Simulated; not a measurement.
AlSiCN (P3m1, No. 156, 4 atoms in the cell; start mp-1227998), treated with PBE0 form with 35 % exact exchange (PAW).

Numerical settings: plane-wave cutoff 460 eV, 9×9×6 k mesh (along the axes of the cell as run), Fermi–Dirac smearing 0.01 eV, scalar-relativistic PAW data made under PBE.

The cell is the one relaxed with PBEsol. Conventional cell: a = 3.0941 Å, b = 3.0941 Å, c = 5.0268 Å, α = 90.00°, β = 90.00°, γ = 120.00°.

```xyz
4
Lattice="3.0941 0.0000 0.0000 -1.5470 2.6795 0.0000 0.0000 0.0000 5.0268" Properties=species:S:1:pos:R:3 pbc="T T T"
Al     0.0000     1.7864     2.5496
Si     1.5470     0.8932     5.0134
C      0.0000     1.7864     0.5452
N      1.5470     0.8932     3.2021
```

### Question
List the 10 lowest band energies at Γ above −25 eV (eV, relative to the valence band maximum), grouping those that round alike.

### Answer
At Γ: -18.62, -14.34, -8.67, -2.29 (×2), -0.47, 0.00 (×2), 6.88, 9.07.

Note: the run warned that its exchange threshold was loose for the stress; cell and atoms aren't relaxed at this level (pressure -3.6 GPa).

A start named mp-… is a Materials Project structure, which need not be a measured phase.
